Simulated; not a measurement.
Start from NbP (space group I4_1md, No. 109; a = 3.3471 Å, c = 11.4268 Å).

(Cell as relaxed with PBE.)

Levels (PAW): PBE (420 eV, no spin-orbit coupling); r2SCAN (500 eV, no spin-orbit coupling).

Each level relaxes its own structure.

| base | PBE | r2SCAN |
|---|---|---|
| volume per atom | 16.00 Å³ | 15.96 Å³ |
| lattice parameter a | 334.7 pm | 334.0 pm |
| band gap | zero | zero |

Now apply this change: a hydrostatic pressure of 9 GPa.

```json
[
 {"quantity": "lattice parameter a", "PBE": "330.7 pm", "r2SCAN": "___"},
 {"quantity": "c/a ratio", "PBE": "3.387", "r2SCAN": "___"}
]
```

Problem. Predict the r2SCAN column.

Solution. 
- lattice parameter a, r2SCAN: 330.1 pm
- c/a ratio, r2SCAN: 3.402

PBE's lattice parameter a lies 0.6 pm above r2SCAN's (0.2 %); PBE's c/a ratio lies 0.015 below r2SCAN's. Neither level is exact; r2SCAN is the comparison here, not a measurement.

Load acts through the strain it causes; cell and atoms are relaxed under it. Stability against distortions was not tested. No other phases were tried under pressure. All final runs are without spin polarisation. NbP is a Weyl semimetal, so its zero gap is a property of the material.
